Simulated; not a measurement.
## Response to strain in Cu3N

Base system: Cu3N (space group Pm-3m, No. 221; a = 3.765 Å). Axes: x, y, z lie along the cube axes.

Strains are applied to the cell and any free atomic positions relax; under biaxial strain the out-of-plane vector relaxes too.

The values are results of plane-wave PAW DFT at the PBEsol level (unnamed code 420 eV), spin-orbit coupling left out, not measurements.

Candidates:
(a) biaxial strain −2.00 %, plane normal [111], relaxed out of plane
(b) biaxial strain −1.00 %, plane normal [111], relaxed out of plane
(c) biaxial strain −0.50 %, plane normal [111], relaxed out of plane
(d) biaxial strain −2.50 %, plane normal [111], relaxed out of plane

Notes on the quantities. energy relative to the base: free energy F.

Task: Order them by energy relative to the base, lowest first.

Result: (c) biaxial strain −0.50 %, plane normal [111], relaxed out of plane (+0.2 meV/atom), (b) biaxial strain −1.00 %, plane normal [111], relaxed out of plane (+0.8 meV/atom), (a) biaxial strain −2.00 %, plane normal [111], relaxed out of plane (+3.5 meV/atom), (d) biaxial strain −2.50 %, plane normal [111], relaxed out of plane (+5.5 meV/atom)

Whether these cells are dynamically stable was not tested. All final runs are without spin polarisation.
